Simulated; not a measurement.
Cell and atoms of amorphous Si24O51Y2: The frame is taken from the quench, at a set temperature of 300 K (mean kinetic temperature of the stretch 337 K), run with the CHGNet potential and a short-range wall. O atoms were pushed apart under 1.9 Å during the dynamics, to hinder bonds among them. The volume is set by the preparation, not predicted. It is a model cell: composition and starting density were chosen by hand, and all elements were melted together. The stretch lasted under a few ps.

```xyz
77
Lattice="10.5137 0.0000 0.0000 0.0000 10.5137 0.0000 0.0000 0.0000 10.5137" Properties=species:S:1:pos:R:3 pbc="T T T"
Si     2.6284     7.6666     6.5979
Si     6.9381     1.5250     0.1485
Si     3.6743     1.3830     3.3829
Si     5.1769     1.3313     6.0388
Si     7.5066     9.7463     9.3542
Si     5.3024     6.3473     5.9103
Si    10.4562     2.3752     6.1259
Si     6.0162     2.9521     2.5062
Si     9.8619     2.3430     0.7576
Si     3.1012     1.1950     0.8023
Si     4.2838     3.8912     7.2175
Si     9.9607     5.2872     1.4468
Si     3.4863     7.0758     9.5922
Si     7.8471     1.3718     4.5682
Si     5.5650     5.8386     3.0204
Si     8.3785     7.1140     2.9357
Si     4.7190     1.5089     8.7640
Si    10.1299     0.9264     8.6578
Si     1.8164     4.8188     5.7087
Si     9.2416     7.4855     0.1271
Si     1.5592     7.1258     0.3578
Si     0.9362     0.6170     2.5216
Si     0.9757    10.1980     6.4865
Si     9.6757     9.3966     4.1790
O      7.3745    10.4562     0.2905
O      8.3273     2.4996     0.3874
O      5.0219     5.3145     7.1877
O     10.2194     1.5671     2.1136
O      0.2898     7.9307    10.2232
O      4.2686     3.0702     8.6420
O      9.9078     2.2155     7.6902
O      3.9654     7.3864     5.7420
O      2.0524     9.1003     6.1117
O      0.8548     6.1157     1.5419
O      0.0422     3.8200     0.9888
O      4.1198     0.5776     2.0437
O      8.7204     0.1367     8.7208
O      6.2917     1.5247     9.1255
O      2.3145     5.9082     9.9764
O      2.6401     2.6769     1.0883
O      5.7793     2.2840     0.9875
O      8.9025     7.9850     1.6126
O      9.1125     5.8464     0.1017
O      6.7640     0.8803     5.7538
O      9.1986     7.8357     4.1278
O      2.7400     4.0103     6.7803
O      5.1253     2.9413     6.1728
O      4.1800     6.1458     2.2852
O      0.4282     3.9296     5.9820
O      4.5302     2.8211     3.2599
O      0.0549     1.6070    10.0389
O      0.3456     9.7483     3.1495
O      2.8645     8.0655     0.3786
O      4.5323     0.7055     7.4110
O      9.1233     2.1141     5.2057
O      8.9756     5.4667     2.7034
O      6.6858     7.0286     2.9449
O      8.3935    10.4412     3.9021
O      8.3195     8.1956     9.5453
O      5.0142     6.5676     9.6649
O      3.0174     7.7435     8.1526
O      0.7149    10.3772     8.0750
O      3.7849     0.7866     9.8820
O      2.0997     4.6420     4.1058
O      7.1804     2.3265     3.4158
O      1.6032     6.3583     6.2706
O      1.7803     0.1894     1.1692
O      1.1571     1.2318     5.9243
O      6.3087     4.5290     2.3441
O      6.5640     7.1613     6.3924
O      1.9980     1.3910     3.5252
O      4.3183     0.7938     4.7745
O      5.4391     5.5440     4.5829
O      6.1761     9.1628     8.6827
O     10.1466     9.7047     5.6878
Y      2.7240     4.5920     2.1264
Y      6.6740     7.0345     8.5074
```

The numbers are results of PBE, scalar-relativistic without spin-orbit coupling (plane waves to 420 eV, PAW), not measurements. Sampling: the zone centre alone; Fermi-Dirac width 0.02 eV; no spin polarisation.

Q: What static pressure (without the ions' kinetic part) does the frame have on this sampling and cutoff?

A: 1.83 GPa

Q: Give the DFT forces beside those of the CHGNet potential, and the mean absolute difference of the components.

A: 
| atom | Fx | Fy | Fz | Fx CHGNet | Fy CHGNet | Fz CHGNet |
|---|---|---|---|---|---|---|
| Si1 | -0.12 | -1.56 | -0.93 | -0.48 | -1.46 | -0.84 |
| Si2 | 1.22 | 0.83 | -0.99 | 1.21 | 0.90 | -1.01 |
| Si3 | 0.01 | -0.63 | 1.11 | 0.10 | -0.46 | 1.30 |
| Si4 | 1.06 | -1.12 | -0.94 | 1.03 | -1.01 | -0.72 |
| Si5 | 0.56 | -0.28 | -0.94 | 0.58 | -0.05 | -0.90 |
| Si6 | -1.61 | 2.51 | 0.91 | -1.62 | 2.21 | 0.94 |
| Si7 | 0.10 | 0.70 | 0.85 | 0.15 | 0.81 | 0.68 |
| Si8 | -1.21 | 0.43 | -0.01 | -1.13 | 0.37 | -0.21 |
| Si9 | 1.47 | 0.23 | -0.07 | 1.35 | 0.34 | -0.10 |
| Si10 | -0.33 | -2.58 | 0.35 | -0.26 | -2.57 | 0.05 |
| Si11 | -0.45 | -1.75 | 0.13 | -0.45 | -1.64 | 0.19 |
| Si12 | -0.44 | -1.80 | -1.50 | -0.29 | -1.69 | -1.38 |
| Si13 | 0.97 | 0.06 | -0.02 | 0.74 | -0.10 | -0.24 |
| Si14 | 0.06 | -2.35 | 0.52 | 0.07 | -2.20 | 0.49 |
| Si15 | 0.21 | 0.43 | -1.58 | 0.30 | 0.34 | -1.44 |
| Si16 | -1.47 | -1.59 | -0.72 | -1.51 | -1.54 | -0.75 |
| Si17 | -1.18 | 0.17 | 1.65 | -0.95 | 0.15 | 1.45 |
| Si18 | -0.39 | 0.25 | -0.64 | -0.38 | 0.25 | -0.64 |
| Si19 | -1.81 | -0.69 | -0.91 | -1.82 | -0.75 | -0.60 |
| Si20 | 2.02 | 0.70 | -0.54 | 1.87 | 0.44 | -0.56 |
| Si21 | -1.48 | -0.75 | -0.21 | -1.19 | -0.92 | -0.04 |
| Si22 | 1.68 | -0.80 | -1.13 | 1.26 | -0.80 | -0.91 |
| Si23 | -1.29 | 1.23 | -0.77 | -1.28 | 1.22 | -0.75 |
| Si24 | -1.67 | 1.69 | 0.85 | -1.47 | 1.64 | 0.71 |
| O25 | -0.68 | 0.76 | 1.65 | -0.72 | 0.67 | 1.67 |
| O26 | -2.96 | -0.77 | -0.21 | -3.02 | -0.82 | -0.24 |
| O27 | 0.39 | 0.53 | 0.36 | 0.37 | 0.56 | 0.20 |
| O28 | -0.85 | 0.02 | 0.74 | -0.78 | 0.00 | 0.71 |
| O29 | -0.82 | -0.65 | 0.64 | -0.88 | -0.69 | 0.60 |
| O30 | 0.06 | 1.02 | -0.35 | 0.05 | 1.00 | -0.33 |
| O31 | 0.39 | -0.13 | -0.97 | 0.34 | -0.11 | -0.94 |
| O32 | 1.42 | -1.02 | -0.15 | 1.44 | -0.91 | -0.13 |
| O33 | 0.91 | -0.52 | 0.09 | 1.00 | -0.56 | 0.09 |
| O34 | 1.30 | 1.30 | 0.50 | 1.08 | 1.35 | 0.48 |
| O35 | -0.95 | 0.99 | 0.74 | -0.83 | 0.85 | 0.51 |
| O36 | -0.52 | 0.30 | -0.23 | -0.58 | 0.34 | -0.30 |
| O37 | -0.76 | -0.71 | -0.26 | -0.68 | -0.73 | -0.33 |
| O38 | 1.56 | 0.20 | 1.04 | 1.50 | 0.29 | 1.02 |
| O39 | 0.00 | 0.37 | 0.08 | -0.02 | 0.34 | 0.02 |
| O40 | 0.54 | 1.12 | -0.11 | 0.56 | 1.09 | -0.06 |
| O41 | 1.09 | 0.17 | 1.38 | 1.02 | 0.11 | 1.42 |
| O42 | -0.68 | -0.21 | 0.80 | -0.72 | -0.30 | 0.74 |
| O43 | 0.08 | 0.48 | -0.04 | 0.26 | 0.39 | 0.08 |
| O44 | -0.36 | 1.06 | -0.56 | -0.39 | 1.00 | -0.52 |
| O45 | -0.53 | -0.32 | -0.08 | -0.52 | -0.40 | 0.03 |
| O46 | 0.92 | 0.34 | -0.16 | 0.93 | 0.35 | -0.14 |
| O47 | 0.05 | 0.56 | 0.03 | 0.04 | 0.51 | 0.09 |
| O48 | 0.16 | -0.61 | 0.12 | 0.05 | -0.32 | 0.03 |
| O49 | -0.48 | -0.41 | -0.41 | -0.44 | -0.45 | -0.42 |
| O50 | -0.38 | 0.72 | -0.49 | -0.46 | 0.63 | -0.57 |
| O51 | 0.61 | -0.45 | 0.14 | 0.62 | -0.44 | 0.09 |
| O52 | 0.46 | -0.11 | -0.21 | 0.48 | -0.12 | -0.27 |
| O53 | 0.81 | -0.10 | -0.69 | 0.67 | -0.15 | -0.49 |
| O54 | 0.15 | -0.52 | -1.77 | 0.06 | -0.48 | -1.78 |
| O55 | 0.50 | 0.48 | -0.14 | 0.46 | 0.50 | -0.09 |
| O56 | -0.24 | 1.95 | 0.77 | -0.22 | 2.02 | 0.76 |
| O57 | 2.97 | 0.87 | -0.17 | 2.99 | 0.93 | -0.18 |
| O58 | 0.10 | 0.15 | 0.10 | 0.03 | 0.15 | 0.10 |
| O59 | -0.61 | 0.29 | -0.25 | -0.57 | 0.38 | -0.23 |
| O60 | -1.17 | 0.52 | 0.23 | -1.10 | 0.49 | 0.26 |
| O61 | 0.29 | -0.18 | 1.52 | 0.36 | -0.08 | 1.50 |
| O62 | 0.08 | -0.18 | 0.52 | 0.06 | -0.20 | 0.53 |
| O63 | -0.22 | 0.28 | 0.45 | -0.29 | 0.28 | 0.64 |
| O64 | 0.22 | 0.41 | 1.11 | 0.26 | 0.44 | 0.90 |
| O65 | 0.34 | -0.79 | 0.19 | 0.35 | -0.72 | 0.22 |
| O66 | 0.50 | 0.89 | 0.04 | 0.61 | 0.78 | 0.01 |
| O67 | 0.05 | 0.56 | -0.08 | 0.18 | 0.56 | -0.15 |
| O68 | -0.54 | 0.49 | 0.34 | -0.53 | 0.49 | 0.33 |
| O69 | -0.17 | -0.25 | -0.26 | -0.14 | -0.20 | -0.24 |
| O70 | 0.85 | 0.15 | 0.63 | 0.91 | 0.31 | 0.37 |
| O71 | 1.11 | 0.11 | -0.24 | 1.22 | 0.20 | -0.28 |
| O72 | -0.69 | -0.21 | -0.47 | -0.68 | -0.30 | -0.45 |
| O73 | -0.16 | -1.62 | -0.26 | -0.14 | -1.65 | -0.31 |
| O74 | 1.11 | -0.12 | 0.04 | 1.05 | -0.02 | 0.13 |
| O75 | -0.19 | -0.47 | 0.75 | -0.22 | -0.50 | 0.75 |
| Y76 | -0.22 | -0.39 | -0.12 | -0.31 | -0.27 | -0.02 |
| Y77 | -0.74 | 0.30 | -0.80 | -0.51 | -0.05 | -0.51 |
(forces in eV/Å)
Mean absolute difference 0.079 eV/Å against an r.m.s. DFT component of 0.87 eV/Å.
